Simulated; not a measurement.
**Response to strain in TlBiS2**

Start from TlBiS2 (space group R-3m, No. 166; a = 4.085 Å, c = 21.696 Å (hexagonal axes)).

Strains are applied to the cell and any free atomic positions relax.

Calculations: Kohn–Sham DFT with the PBEsol functional, run with PAW and 420 eV plane waves, without spin-orbit coupling.

Notes on the quantities. pressure: mean of the normal stresses, compression positive.

| isotropic strain (%) | pressure (GPa) |
|---|---|
| -3 | 5.3 |
| -2.4 | 4.1 |
| -1.8 | 2.9 |
| -1.2 | 1.9 |
| -0.6 | ? |
| 0 | 0.0 |

Task: Fit P = P₀ − Bδ + Cδ² with δ = (1 + ε)³ − 1 to the rows shown and predict the withheld row.

Result: Least squares on the printed values gives P₀ = 0.0 GPa, B = 47.1 GPa (at held cell shape), C = 156 GPa (largest residual 0.0 GPa); this predicts 0.9 GPa, and the run gives 0.9 GPa, in agreement.

A case with no gap was solved on a k-mesh chosen for an insulator, which is coarse for it. Whether these cells are dynamically stable was not tested. The final runs are not spin-polarised.
